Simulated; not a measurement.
Surface energy of the (10-13) surface of hcp Ti in its 1x1 cell, outermost plane spacing 0.22 Å in the ideal cut, worked from total energies, which count from the potentials' own zero.

Method: LDA, at the PBE geometry (plane waves to 420 eV, PAW).

Slab: 18 atoms, 10.8 Å thick at the start; k 13x5x1, smearing 0.1 eV, dipole-corrected; single point; on the structure that PBE left under its start's symmetry; no spin, no spin-orbit, no U.

| quantity | value |
|---|---|
| slab, Ti18 | -44097.2891 eV |
| bulk cell, Ti2, on the slab's in-plane mesh | -4900.5270 eV |
| area of one face | 26.272 Å² |

Problem. What surface energy follows, as the mean over the slab's two faces?

Solution. the slab holds N = 9 bulk cells, so E(slab) − N·E(bulk) = 7.454 eV. Divided by 2A = 52.54 Å² this is 141.9 meV/Å², and with 1 eV/Å² = 16.02 J/m², γ = 2.27 J/m².
